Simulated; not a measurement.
CdCu2GeSe4, pressure series

Consider CdCu₂GeSe₄ (space group I-42m, No. 121; a = 5.730 Å, c = 11.024 Å).

Cell and atoms are relaxed at each pressure.

Level of theory: PBEsol, PAW, cutoff 420 eV, no spin-orbit coupling.

Notes on the quantities. enthalpy: H = E + PV relative to the base's energy.

```tsv
change	volume per atom	enthalpy	c/a ratio
base	22.62 Å³	–	1.924
pressure 0.9 GPa	22.33 Å³	+0.13 eV/atom	1.922
pressure 2.1 GPa	21.96 Å³	+0.29 eV/atom	1.919
pressure 9 GPa	20.35 Å³	+1.20 eV/atom	1.891
pressure 15 GPa	19.34 Å³	+1.94 eV/atom	1.853
```

Load acts through the strain it causes; cell and atoms are relaxed under it. Whether these cells are dynamically stable was not tested. No other phases were tried under pressure. All final runs are without spin polarisation.
